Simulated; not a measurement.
rock-salt MgO: the defect Mg vacancy + O vacancy

Calculation: PBE, PAW (plane waves to 420 eV). Cell: 64 sites, 2×2×2; final energies on a 2×2×2 shifted mesh. Sites at the start: the Mg site; O 2.13 Å away. Finite-size correction: monopole term and site-potential alignment. Dielectric constants: PBE linear response of the host. Host gap at this level: 4.46 eV. Finite-size and sampling errors can reach tenths of an eV here. PBE underestimates the host's gap, which shifts levels and can delocalise carriers. Spin–orbit coupling is left out. Each state is the lowest found from its start.

Formation energies E_f are given with the Fermi level at the valence-band maximum. Chemical conditions: Mg-rich (Δμ(Mg) = 0.00 eV, Δμ(O) = -5.37 eV; only phases computed here count, gases as isolated molecules at 0 K); O-rich (Δμ(Mg) = -5.37 eV, Δμ(O) = 0.00 eV; only phases computed here count, gases as isolated molecules at 0 K). Reference phases: Mg: hcp Mg, O: O2 molecule in a box.

```
charge         moment (μB)  point group  largest move off a lattice site (Å)  image correction with alignment (eV)  E_f, Mg-rich (eV)  E_f, O-rich (eV)  above the lowest spin state (eV)
------  ------------------  -----------  -----------------------------------  ------------------------------------  -----------------  ----------------  --------------------------------
+1*                    1.0            –                                 0.17                                     –                  –                 –                              0.00
+1*                    1.0            –                                 0.17                                     –                  –                 –                              0.00
0                      0.0          C4v                                 0.17                                  0.00               3.71              3.71                              0.00
0       not spin-polarised          C4v                                 0.17                                  0.00               3.71              3.71                              0.00
−1                     1.0          C4v                                 0.12                                  0.62               6.39              6.39                              0.00
−1                     1.0          C4v                                 0.12                                  0.62               6.39              6.39                              0.00
```

* At this level the carrier isn't localised at the defect: at charge +1 holes occupy the valence band. Such a state is shallow or no state of the defect, and this cell gives it no level.

Point groups are those of the whole cell at tolerances of 0.03 and 0.1 Å ("near" where only the looser one holds); none is given for unsettled states.

Starting moments that weren't kept: charge +1 began with 3 μB and ended with 1.0; charge 0 began with 2 μB and ended with 0.0; charge −1 began with 3 μB and ended with 1.0.

Transition levels above the valence-band maximum: ε(0/−1) = 2.68 eV. On the lower envelope of the bound states, inside the gap: (0/−1) at 2.68 eV.

Flagged in the runs: a strain field that reaches the edge of the cell.

All states together cost around 2.1 core-hours (rough).
